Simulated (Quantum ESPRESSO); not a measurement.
Input and output of a self-consistent single point for Cr3Fe (Fm-3m, 4 atoms in the cell) (Quantum ESPRESSO).

Method: PBEsol, SSSP 1.1.2 efficiency (PBE) pseudopotentials (plane waves; Quantum ESPRESSO 7.5).

```yaml
crystal:
  lattice:
    - [0.00000, 2.85276, 2.85276]
    - [2.85276, 0.00000, 2.85276]
    - [2.85276, 2.85276, 0.00000]
  atoms:
    - { symbol: Cr, position: [0.75000, 0.75000, 0.75000], spin: 3.0 }
    - { symbol: Cr, position: [0.25000, 0.25000, 0.25000], spin: 3.0 }
    - { symbol: Cr, position: [0.50000, 0.50000, 0.50000] }
    - { symbol: Fe, position: [0.00000, 0.00000, 0.00000], spin: 4.0 }
```
(The spins are starting values, not results.)

Reference input (self-consistent single point, DFT, LDA (PZ), plane waves, GBRV 1.5 ultrasoft (LDA) pseudopotentials): ecutwfc = 50 Ry; ecutrho = 400 Ry; occupations = smearing; smearing = gauss; degauss = 0.0099958 Ry; nspin = 2; potentials = {Cr1: cr_lda_v1.5.uspp.F.UPF, Cr2: cr_lda_v1.5.uspp.F.UPF, Fe: fe_lda_v1.5.uspp.F.UPF}; K_POINTS = automatic 8 8 8 0 0 0; conv_thr = 1e-11 Ry; mixing_beta = 0.3. This run's input differs from it in these lines:

```diff
@@ -11,4 +11,4 @@
    ntyp = 3
-   ecutwfc = 50
-   ecutrho = 400
+   ecutwfc = 75
+   ecutrho = 825
    occupations = 'smearing'
@@ -19,2 +19,3 @@
    starting_magnetization(3) = 0.250
+   input_dft = 'pbesol'
 /
@@ -25,5 +26,5 @@
 ATOMIC_SPECIES
-Cr1   51.9961  cr_lda_v1.5.uspp.F.UPF
-Cr2   51.9961  cr_lda_v1.5.uspp.F.UPF
-Fe    55.8450  fe_lda_v1.5.uspp.F.UPF
+Cr1   51.9961  cr_pbe_v1.5.uspp.F.UPF
+Cr2   51.9961  cr_pbe_v1.5.uspp.F.UPF
+Fe    55.8450  Fe.pbe-spn-kjpaw_psl.0.2.1.UPF
 CELL_PARAMETERS angstrom
```

Output, abridged:

```
     Self-consistent Calculation

     iteration #  1     ecut=    75.00 Ry     beta= 0.30

     negative rho (up, down):  1.093E-03 1.996E-03

     total energy              =    -847.22656781 Ry
     estimated scf accuracy    <      17.66479300 Ry

     total magnetization       =     2.90 Bohr mag/cell
     absolute magnetization    =     2.97 Bohr mag/cell

     iteration #  2     ecut=    75.00 Ry     beta= 0.30

     negative rho (up, down):  1.537E-03 2.723E-03

     total energy              =    -851.60270189 Ry
     estimated scf accuracy    <      27.70098510 Ry

     total magnetization       =     2.84 Bohr mag/cell
   [... lines left out ...]

     total energy              =    -852.71583879 Ry
     estimated scf accuracy    <          1.5E-11 Ry

     total magnetization       =     2.03 Bohr mag/cell
     absolute magnetization    =     2.32 Bohr mag/cell

     iteration # 56     ecut=    75.00 Ry     beta= 0.30

     negative rho (up, down):  1.104E-03 2.110E-03

     Magnetic moment per site  (integrated on atomic sphere of radius R)
     atom   1 (R=0.253)  charge= 12.1754  magn=  0.2847
     atom   2 (R=0.253)  charge= 12.1754  magn=  0.2847
     atom   3 (R=0.253)  charge= 12.2123  magn= -0.0927
     atom   4 (R=0.253)  charge= 14.4996  magn=  1.5700
     End of self-consistent calculation

     the Fermi energy is    18.8946 ev

!    total energy              =    -852.71583879 Ry
     estimated scf accuracy    <          1.9E-12 Ry
     smearing contrib. (-TS)   =      -0.00366169 Ry
     internal energy E=F+TS    =    -852.71217710 Ry

     total magnetization       =     2.03 Bohr mag/cell
     absolute magnetization    =     2.32 Bohr mag/cell

     convergence has been achieved in  56 iterations

     negative rho (up, down):  1.104E-03 2.110E-03

     Forces acting on atoms (cartesian axes, Ry/au):

     atom    1 type  1   force =    -0.00000000    0.00000000    0.00000000
   [... zero for the other atoms too ...]

     Total force =     0.000000     Total SCF correction =     0.000000

     negative rho (up, down):  1.104E-03 2.110E-03
          total   stress  (Ry/bohr**3)                   (kbar)     P=     -129.05
  -0.00087727  -0.00000000   0.00000000         -129.05       -0.00        0.00
  -0.00000000  -0.00087727   0.00000000           -0.00     -129.05        0.00
   0.00000000   0.00000000  -0.00087727            0.00        0.00     -129.05

   JOB DONE.
```

The run converged in 56 iterations. Against the reference run the pressure goes from -19.61 to -12.91 GPa and the size of the net moment moves little (0.49 to 0.51 μB/atom).

The starting cell comes from a database of computed structures (which also holds hypothetical and non-ambient phases and stackings), without a prior relaxation at this level. The run started with the moments of Fe and two of the Cr atoms parallel, and the third Cr ends with a small opposite moment; other magnetic orders, which could lie lower in energy, were not tried. With a pressure of about -13 GPa the cell is away from its equilibrium volume at this level.

Cost on one core of a shared machine: roughly 10 min.
